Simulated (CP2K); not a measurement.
**Several settings converged on the (110) slab of ReTc (cut from a parent of space group no. 187; 6 atoms in the cell)**

```
CELL_PARAMETERS angstrom
      4.42695     0.00000     0.00000
      0.00000     4.74764     0.00000
      0.00000     0.00000    16.74098
ATOMIC_POSITIONS crystal
  Tc 0.00000 0.66667 0.41814
  Re 0.50000 0.00000 0.41814
  Tc 0.00000 0.16667 0.50000
  Re 0.50000 0.50000 0.50000
  Tc 0.00000 0.66667 0.58186
  Re 0.50000 0.00000 0.58186
```

Base method: PBEsol, GPW, TZVP-MOLOPT-SR-GTH basis, GTH-PBE potentials (GTH_POTENTIALS) (CP2K 2026.2).

Base settings: CUTOFF = 500 Ry; REL_CUTOFF = 40 Ry; SMEAR/METHOD = FERMI_DIRAC; ELECTRONIC_TEMPERATURE = 1160.45 K; KPOINTS/SCHEME = MONKHORST-PACK 4 3 1; GAMMA_CENTERED = T; XC_FUNCTIONAL = PBE:PBESOL; Tc/BASIS_SET = TZVP-MOLOPT-SR-GTH-q15; Tc/POTENTIAL = GTH-PBE-q15; Re/BASIS_SET = TZVP-MOLOPT-SR-GTH-q15.

Core times come from one kind of shared machine, to one figure; runs under 30 s give none.

**The vacuum**

The mesh stays at the base's, so the ladder's end is converged at best in this setting alone.

Only quantities that move along the ladder and can be compared are tabulated; forces are left out, as grid noise moves with the cell.

```csv
vacuum between outermost atoms (Å),free energy less the last step's (meV/atom),core time / last (rough)
3.0,-535.36,0.6
4.0,-105.63,0.5
5.0,1.16,0.5
6.0,9.25,0.5
7.0,4.05,0.5
8.0,1.36,0.5
10.0,0.14,0.5
12.0,0.08,0.5
14.0,0.06,0.5
17.0,0.07,0.6
20.0,0.05,0.6
25.0,0.03,0.7
30.0,0.00,1
```

Smallest vacuum between outermost atoms (Å) that holds the free energy within 1 meV/atom of the last step, with all finer ones: 10.0; the step before is off by 1.4 meV/atom.

**The k-point mesh**

Moved along: GAMMA_CENTERED.

Only quantities that move along the ladder and can be compared are tabulated.

| KPOINTS/SCHEME | free energy less the last step's (meV/atom) | largest difference of a force vector from the last step's (eV/Å) |
|---|---|---|
| MONKHORST-PACK 2 2 1 | -2.27 | 0.551 |
| MONKHORST-PACK 3 3 1 | 0.18 | 0.276 |
| MONKHORST-PACK 4 3 1 | 11.81 | 0.127 |
| MONKHORST-PACK 4 4 1 | 2.85 | 0.170 |
| MONKHORST-PACK 5 5 1 | -2.43 | 0.033 |
| MONKHORST-PACK 6 5 1 | -1.69 | 0.049 |
| MONKHORST-PACK 7 6 1 | -2.04 | 0.029 |
| MONKHORST-PACK 8 7 1 | 0.72 | 0.021 |
| MONKHORST-PACK 9 8 1 | 0.03 | 0.016 |
| MONKHORST-PACK 10 10 1 | -0.14 | 0.011 |
| MONKHORST-PACK 12 11 1 | 0.00 | 0.000 |

Coarsest KPOINTS/SCHEME that holds the forces within 0.01 eV/Å: not settled: the last two steps still differ by 0.011 eV/Å, over half the tolerance, so the ladder does not show it.

Coarsest KPOINTS/SCHEME that holds the free energy within 5 meV/atom of the last step, with all finer ones: MONKHORST-PACK 4 4 1; the step before is off by 12 meV/atom.

**The cutoff of the density grid**

The mesh stays at the base's, so the ladder's end is converged at best in this setting alone.

Only quantities that move along the ladder and can be compared are tabulated.

| CUTOFF | free energy less the last step's (meV/atom) | largest difference of a force vector from the last step's (eV/Å) | core time / last (rough) |
|---|---|---|---|
| 250 Ry | 0.45 | 0.005 | 0.3 |
| 300 Ry | 0.06 | 0.007 | 0.3 |
| 350 Ry | 0.27 | 0.004 | 0.4 |
| 420 Ry | 0.21 | 0.003 | 0.4 |
| 500 Ry | 0.21 | 0.001 | 0.4 |
| 600 Ry | 0.19 | 0.001 | 0.5 |
| 750 Ry | -42.90 | 0.946 | 0.7 |
| 1000 Ry | 0.00 | 0.000 | 1 |

Coarsest CUTOFF that holds the forces within 0.02 eV/Å: not given, as the 750 Ry run stands apart by 0.95 eV/Å; all other steps lie within 0.007 eV/Å of the last.

Coarsest CUTOFF that holds the free energy within 5 meV/atom: not given, as the 750 Ry run stands apart by 43 meV/atom; all other steps lie within 0.45 meV/atom of the last. Such a lone jump is not the cutoff's convergence error: that run most likely ended on another electronic solution. As it lies lower, the other runs may not be in the lowest state.

On the base run: the starting cell comes from a database of computed structures (which also holds hypothetical and non-ambient phases and stackings), without a prior relaxation at this level. The slab is cut from that crystal, and its faces are unrelaxed. Its lattice was rescaled by up to half a per cent. Spin polarisation is off. Values carry the incompleteness of an atom-centred basis. The potentials were made for another functional than the one used. In the base run, forces exceed 1 eV/Å. Without a gap this mesh is coarse (it stands for a supercell whose shortest in-plane vector is 14 Å).

Left out of this page: 1 run of the series outside the window shown, repeating another row's setting, or not comparable.
